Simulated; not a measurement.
For NbAl₃ (I4/mmm, No. 139; TiAl₃ type), PBE-D3(BJ) (PAW) gives:

- lattice parameter a = 3.806 Å
- lattice parameter c = 8.520 Å
- cohesive energy = 5.20 eV/atom

### Question
What does r²SCAN+rVV10 (plane waves, PAW) give for the same quantities?

### Answer

- lattice constant a: 3.828 Å (goes up by 0.6 %)
- lattice parameter c: 8.563 Å (goes up by 0.5 %)
- cohesive energy: 4.98 eV/atom (drops by 0.22 eV/atom)

Changes are worked out from the printed values.

Unless a cell is named, each level is at its own relaxed cell (PBE-D3(BJ) 15.43, r²SCAN+rVV10 15.68 Å³/atom).

Caveats: the free Nb atom behind the cohesive energies was set up with three unpaired electrons, while its true ground state has five, so both cohesive energies may be too high and their difference may be affected. The relaxation could not lower the start's symmetry, so the cell can be a saddle point above a distorted one (PBE-D3(BJ), r²SCAN+rVV10). The program's density-functional and Hartree–Fock values are scalar-relativistic unless marked +SOC, with PAW data made under PBE.
